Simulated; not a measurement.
Start of a relaxation of PbI2 on PbI2 on PbI2 on PbI2 on PbI2 (PbI2 octahedral (1T); facing I atop I, which symmetry holds and which is mostly a maximum against sliding):

```
CELL_PARAMETERS angstrom
      4.55003     0.00000     0.00000
     -2.27502     3.94044     0.00000
      0.00000     0.00000    49.10000
ATOMIC_POSITIONS crystal
  I  0.66667 0.33333 0.18330
  Pb 0.00000 0.00000 0.22138
  I  0.33333 0.66667 0.25947
  I  0.33333 0.66667 0.32261
  Pb 0.66667 0.33333 0.36069
  I  0.00000 0.00000 0.39878
  I  0.00000 0.00000 0.46191
  Pb 0.33333 0.66667 0.50000
  I  0.66667 0.33333 0.53809
  I  0.66667 0.33333 0.60122
  Pb 0.00000 0.00000 0.63931
  I  0.33333 0.66667 0.67739
  I  0.33333 0.66667 0.74053
  Pb 0.66667 0.33333 0.77862
  I  0.00000 0.00000 0.81670
```

Calculation: PBE+D3(BJ) (plane waves to 420 eV, PAW). Spin–orbit coupling is left out. Its k-point mesh 9×9×1, Fermi–Dirac width 0.01 eV. A dipole correction is on.

Held fixed: the whole cell; free forces relaxed under 0.012 eV/Å.

**Question.** What does it relax into, and how much energy is released?

**Answer.** The energy falls by 1.922 eV, and the end has space group P-3m1, which the start had and the run cannot lower; the largest move of an atom within the cell is 2.086 Å (I15).

```
CELL_PARAMETERS angstrom
      4.55003     0.00000     0.00000
     -2.27502     3.94044     0.00000
      0.00000     0.00000    49.10000
ATOMIC_POSITIONS crystal
  I  0.66667 0.33333 0.14081
  Pb 0.00000 0.00000 0.17959
  I  0.33333 0.66667 0.21835
  I  0.33333 0.66667 0.30109
  Pb 0.66667 0.33333 0.33981
  I  0.00000 0.00000 0.37852
  I  0.00000 0.00000 0.46127
  Pb 0.33333 0.66667 0.50000
  I  0.66667 0.33333 0.53873
  I  0.66667 0.33333 0.62148
  Pb 0.00000 0.00000 0.66019
  I  0.33333 0.66667 0.69891
  I  0.33333 0.66667 0.78165
  Pb 0.66667 0.33333 0.82041
  I  0.00000 0.00000 0.85919
```
